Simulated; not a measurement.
## Step by step: reaction energy

Subject: the reaction energy. Reaction: 3/5 Ca(BN)8 (C2/m) + Ca (fcc) → 8/5 Ca(BN)3 (P6₃/mcm). A negative value means that the right-hand side lies lower.

Ca(BN)3 (P6₃/mcm), 14 atoms in the cell; this is a structure built by hand that this text hasn't matched to a measured one; metallic (partly filled levels) with PBE. Conventional cell: a = b = 4.3754 Å, c = 9.6413 Å, α = β = 90.00°, γ = 120.00°.

Ca(BN)8 (C2/m), 17 atoms in the cell; this is a structure built by hand that this text hasn't matched to a measured one; metallic (partly filled levels) with PBE. Conventional cell: a = 8.751 Å, b = 5.053 Å, c = 7.014 Å, α = 90.00°, β = 98.49°, γ = 90.00°.

The program with PAW potentials; structures come from PBE+D3(BJ) relaxations, nuclei static, no net charge. The program runs with its default PAW set. Other levels take these structures. The lattices are those relaxed with PBE+D3(BJ), so at other levels the solids can be strained, which adds to the spread. Larger cells are relaxed on a coarser mesh till forces fall under 0.03 eV/Å, which some starts already meet. A dispersion term (D3(BJ), or D4 for r2SCAN) was computed beside these levels and is taken off wherever the name lacks it.

Total energies of the cells in eV, at zero smearing width. They compare only within one column; the weights balance every element.

```tsv
cell	atoms	weight	r2SCAN	RPBE
Ca(BN)3 (P6₃/mcm)	14	+4/3	-6905.37049	-6909.44813
Ca(BN)8 (C2/m)	17	−1	-6172.60932	-6178.75837
Ca (fcc)	1	−5/3	-1821.66230	-1821.19189
```

r2SCAN: 4/3 × (-6905.37049) − (-6172.60932) − 5/3 × (-1821.66230) = 1.552 eV; dividing by 1.6667 gives 0.93 eV.

RPBE: 4/3 × (-6909.44813) − (-6178.75837) − 5/3 × (-1821.19189) = 1.481 eV; dividing by 1.6667 gives 0.89 eV.

What follows from the r2SCAN value: Per mole of the reaction as written, 0.931 eV × 96.485 = 89.8 kJ.
